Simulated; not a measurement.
Checking a run of the unnamed code on a (100) slab of PdIn (cut from a parent of space group no. 221; 4 atoms in the cell). The aim is a self-consistent single point with DFT, PBE, plane waves, default PAW files.

Cell that was meant: a = 3.2500 Å, b = 3.2500 Å, c = 14.8750 Å, α = 90.00°, β = 90.00°, γ = 90.00°.

Part of the input:

Unnamed-code input:
```yaml
  pseudopotentials: { kind: paw }
scf:
  occupations: { method: fermi_dirac, width: 0.1 eV }
  convergence: { dr2_threshold: 1.0e+00 eV }
output:
  forces: true
  eigenvalues: true
```

Output (repeated stretches shortened):

```
   [... lines left out ...]
Space group: P1 (ITA 1), of the structure as read, at distance tolerance 5.4e-5 Å
k-points: 85 of 169 (time reversal used)
Initial density: superposition of atomic densities (neutral atoms: chi_scale 0, normalization atom), corrected by the library's trained network
Initial wavefunctions: pseudopotential atomic-orbital guess
Eigensolver: davidson
Functional: x = pbe(κ = 0.804, μ = 0.2195149727645171), c = pbe(β = 0.06672455060314922)
iter 1 solved again at ethr=3.52e-5 eV; its pass at ethr=3.10e-3 eV (dr2=2.18e-2 eV) is discarded
SCF iter   1: F=—  HF=-25141.700333 eV  |F-HF|=—  |Δ(HF+E_count)|=         —  Δρ=1.83e-3  dr2=2.16e-2  ethr=3.52e-5  ⟨swp⟩=2.0  Hψ=20172  notcnv=0
all-band conjugate gradients solve this SCF's bands
preconditioner: auto → LDOS
iter 2 did not close the SCF: its close was put off for the readings that it lacked (scf_convergence_deferred on its scf_iter line)
   [... lines left out ...]
iter 5 did not close the SCF: its close was put off for the readings that it lacked (scf_convergence_deferred on its scf_iter line)
SCF iter   5: F=-25141.699639 eV  HF=-25141.699645 eV  |F-HF|=6.05e-6  |Δ(HF+E_count)|=   7.69e-6  Δρ=5.76e-5  dr2=8.48e-6  ethr=3.01e-8  ⟨swp⟩=2.0  Hψ=5214  notcnv=0
SCF iter   6: F=-25141.699644 eV  HF=-25141.699644 eV  |F-HF|=3.25e-7  |Δ(HF+E_count)|=   6.01e-7  Δρ=1.79e-5  dr2=6.52e-7  ethr=1.37e-8  ⟨swp⟩=4.3  Hψ=11318  notcnv=0
SCF 1 converged in 6 iterations: F = -25141.699644 eV  dr2 = 6.52e-7
Free energy (F): -25141.699644 eV
Internal energy: -25141.632012 eV  (E = F + TS)
E sigma→0 (E₀):  -25141.665828 eV
Entropy (-TS):   -0.067632 eV (-16.908 meV/atom)
Fermi energy:    5.033201 eV
--- Forces (eV/Å), atoms counted from 1 ---
  atom   1  In     0.10340062    -0.06442366    -0.42495485
  atom   2  In     0.42874519     0.62779175     0.74110130
  atom   3  Pd    -0.22639422    -0.27186348    -0.18026311
  atom   4  Pd    -0.30572749    -0.29152554    -0.13624563
--- Stress (GPa, compression-positive) ---
        0.434653       0.199123      -0.442283
        0.199123       0.355343       0.220124
       -0.442282       0.220125       1.502705
  P = ⅓ Tr σ = 0.7642 GPa (7.642 kbar)
  The stress holds the Pulay correction. Without it, at fixed plane waves, as pw.x and ABINIT print it: P = 0.7300 GPa
```

### Question
Is anything amiss in this input, and did it matter?

### Answer
The input is not sound, but it hardly mattered here. The fault is a convergence threshold that is too loose. A loop that stops early leaves an energy error of second order in the density error, but errors of first order in forces and stress. Here the code put off closing the loop, which went on to dr2 = 6.52e-7 eV, far below the threshold of 1 eV. To fix the input, tighten the threshold. The run converged in 6 iterations, and against the sound input the free energy stays essentially unchanged (within 1 meV/atom) and the largest force stays at 1.062 eV/Å. The full log also holds (shortened here): “iter 2 did not close the SCF: its close was put off for the readings that it lacked (scf_convergence_deferred on its scf_iter line)” and “iter 3 did not close the SCF: its close was put off for the readings that it lacked (scf_convergence_deferred on its scf_iter line)”.

The sound input it was made from differs as follows (other fixes are possible):
```diff
-  convergence: { dr2_threshold: 1.0e+00 eV }
```

With that input, the run converged in 7 iterations: free energy E − TS (on the zero of these files) -25141.6996 eV; Fermi level (on the code's own zero) 5.03 eV; pressure averaged over the cell with its vacuum 0.76 GPa; largest force (vector length) 1.062 eV/Å (DFT, PBE, plane waves, default PAW files).

On the sound input: the starting cell has typed, rounded lattice constants, without a prior relaxation at this level. The slab is cut from that crystal, and its faces are unrelaxed. Its atoms were displaced at random. Spin polarisation is off. The two faces of this cut differ, and no dipole correction was used. Forces in this geometry exceed 1 eV/Å.
